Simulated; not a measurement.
Start from PtSe$_{2}$ in the CdI2 type structure (space group P-3m1, No. 164; a = 3.739 Å, c = 4.635 Å; layered; relaxed with 0.1 eV smearing). Axes: x lies along a and z along c of the hexagonal cell.

Computed with an electronic-structure code, PBEsol-D3(BJ), PAW, cutoff 420 eV, no spin-orbit coupling.

Base values:

| Quantity | Value |
|---|---|
| Shortest interatomic distance | 2.500 Å |

The change: compressive biaxial strain of 1.50 % in the plane normal to [001], as in epitaxy on a mismatched substrate; the out-of-plane cell vector and the atoms relax.

Task: Estimate the effect on the shortest interatomic distance and out-of-plane strain.

Result: The shortest interatomic distance shrinks by 0.011 Å (2.500 Å → 2.489 Å); the out-of-plane strain amounts to +1.97 %.

Whether these cells are dynamically stable was not tested. The final runs are not spin-polarised.
